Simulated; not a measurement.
Structures of equal composition on the (100) surface of rock-salt TiC: N on all C sites of the second plane; N on all C sites of the top plane. The slabs share one bottom face, and each structure is named by its start. These are constructed structures in small cells; real faces may alloy, dewet or reconstruct in larger ones, and not all known structures of the face are among them. Slabs of about 13 Å with all that they carry, Fermi-Dirac smearing of 0.1 eV. Bottom of the slabs: a bare face, its two planes held. Relaxed from the named starts with such symmetry as they have, on meshes of like density; energies extrapolated to zero smearing; no spin-orbit coupling, no U. Spin-polarised runs, if any, are marked in brackets, and their order is one that fits the cell; the others ran without spin.

Host crystal: rock-salt TiC, a metal or without a clear band gap (PBE).

Method: PBE (plane waves to 420 eV, PAW).

### Question
Put the candidates in order of energy per 1x1 cell, lowest first, for PBE.

### Answer
N on all C sites of the top plane (0.000 eV), N on all C sites of the second plane (0.198 eV)
